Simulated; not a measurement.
The starting structures come from a database of crystals and need not be the phases stable at ambient conditions.

Given:

```
BaTiO3
1.0
    3.98333     0.00000     0.00000
    0.00000     5.72519     0.00000
    0.00000     2.86259     2.87534
Ba Ti O
1 1 3
Direct
  0.00000   0.99659   0.00682
  0.50000   0.48150   0.03700
  0.50000   0.02157   0.46978
  0.50000   0.50865   0.46978
  0.00000   0.51180   0.97640
```

Space group of this cell: Amm2. The cell is taken as given; by r2SCAN its mean pressure is -1.8 GPa.

Computed with r2SCAN (plane waves, PAW).

The current runs along the normal of the first two printed vectors; no spin-orbit coupling. Scaled by the factor s: all lengths (ions clamped). Meshes 8×10×10 and 8×6 across the current in all rows.

```tsv
s	mean pressure (GPa)	band gap (eV)
0.98	9.7	?
1.00	-1.8	2.56
1.02	-10.5	2.39
```

Q: Take the slope of the band gap against ln s from the two given rows, extrapolate to s = 0.98, and say what the run there gives.

A: Slope = (2.39 − 2.56) / ln 1.02 = -8.58 eV. The line gives 2.56 + (-8.58) × ln 0.98 = 2.73 eV. The run gives 2.72 eV, on the line within the rounding of the given gaps.
